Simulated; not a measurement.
Levels about the gap of amorphous Si30N44Ge3 (77 atoms in a cell of 861 Å³, 3.23 g/cm³; zone centre alone, so wide bands show as single levels with stretches between that a denser mesh fills), at the geometry that PBE relaxed, where it gives 0.1 GPa on a denser mesh. Exact exchange is cut at the faces of this small cell, which leaves a finite-size error. The participation number counts the atoms over which a state spreads; weights are charges in smoothed Voronoi cells. The levels come from a single point, so bond lengths are those of that geometry. Method of the levels: HSE06, scalar-relativistic without spin-orbit coupling. Sampling: the zone centre alone; Fermi-Dirac width 0.01 eV; collinear spin, started from moments on atoms (the moments died out). The levels at both edges of the gap are localised (band-tail or defect states), so the distance between them is no gap between spread-out bands. Both spins have the same levels; the lowest and highest levels are listed for one spin only.

Preparation: random packing, a CHGNet melt and quench, and a DFT relaxation. N atoms were pushed apart under 1.9 Å during the dynamics, to hinder bonds among them. The hot cell started wider than the set density and was brought back towards it in steps. It is the lowest in DFT energy of 2 quenches. It is a model cell: composition and starting density were chosen by hand, and all elements were melted together. No dispersion term was used. Its density started from a set value of 3.15 and ended at 3.23 g/cm³. The quench (nominally 380 K/ps over its main leg) was far faster than any real one, so the model tends to hold more defects than a real film. One small periodic cell is one sample of the glass; other quenches scatter about these values. Volume and shape were free in the relaxation. On a 2×2×2 Γ-centred mesh force components of up to 0.17 eV/Å stay, since the relaxation ran on the zone centre alone.

| E - E(highest filled), eV | filling | spin | participation number | largest on | weight N | weight Ge | weight Si |
|---|---|---|---|---|---|---|---|
| -0.52 | filled | up | 11.8 | N, 3 neighbours | 0.91 | 0.00 | 0.08 |
| -0.49 | filled | up | 7.1 | N, 2 neighbours | 0.88 | 0.00 | 0.11 |
| -0.49 | filled | dn | 7.1 | N, 2 neighbours | 0.88 | 0.00 | 0.11 |
| -0.25 | filled | up | 9.5 | N, 3 neighbours | 0.89 | 0.01 | 0.10 |
| -0.25 | filled | dn | 9.5 | N, 3 neighbours | 0.89 | 0.01 | 0.10 |
| 0.00 | filled | up | 4.4 | N, 2 neighbours | 0.89 | 0.00 | 0.11 |
| 0.00 | filled | dn | 4.4 | N, 2 neighbours | 0.89 | 0.00 | 0.11 |
| 1.45 | empty | up | 5.8 | Ge, 3 neighbours | 0.42 | 0.50 | 0.08 |
| 1.45 | empty | dn | 5.8 | Ge, 3 neighbours | 0.42 | 0.50 | 0.08 |
| 3.15 | empty | up | 29.2 | Ge, 4 neighbours | 0.51 | 0.15 | 0.34 |
| 3.15 | empty | dn | 29.2 | Ge, 4 neighbours | 0.51 | 0.15 | 0.34 |
| 3.46 | empty | up | 16.0 | Si, 4 neighbours | 0.45 | 0.14 | 0.41 |
| 3.46 | empty | dn | 16.0 | Si, 4 neighbours | 0.45 | 0.14 | 0.41 |
| 3.79 | empty | up | 19.8 | Si, 4 neighbours | 0.43 | 0.09 | 0.49 |

Most localised among these is the filled level at +0.00 eV, on a N atom, which has 2 neighbours (Si 1.65 Å, Si 1.69 Å).
